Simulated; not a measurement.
Structures of equal composition on the (100) surface of rock-salt TaC: Mo on all Ta sites of the second plane; Mo on all Ta sites of the top plane. The slabs share one bottom face, and each structure is named by its start. These are constructed structures in small cells; real faces may alloy, dewet or reconstruct in larger ones, and not all known structures of the face are among them. Slabs of six atomic planes, the Mo-bearing one included, Fermi-Dirac smearing of 0.1 eV. Bottom of the slabs: a bare face, its two planes held. Relaxed from the named starts with such symmetry as they have, on meshes of like density; energies extrapolated to zero smearing; no spin-orbit coupling, no U. Spin-polarised runs, if any, are marked in brackets, and their order is one that fits the cell; the others ran without spin.

Host crystal: rock-salt TaC, a metal or without a clear band gap (PBE).

Method: PBE (plane waves to 420 eV, PAW).

### Question
Order them by energy per 1x1 cell (lowest first) at the level PBE.

### Answer
Mo on all Ta sites of the second plane (0.000 eV), Mo on all Ta sites of the top plane (0.117 eV)
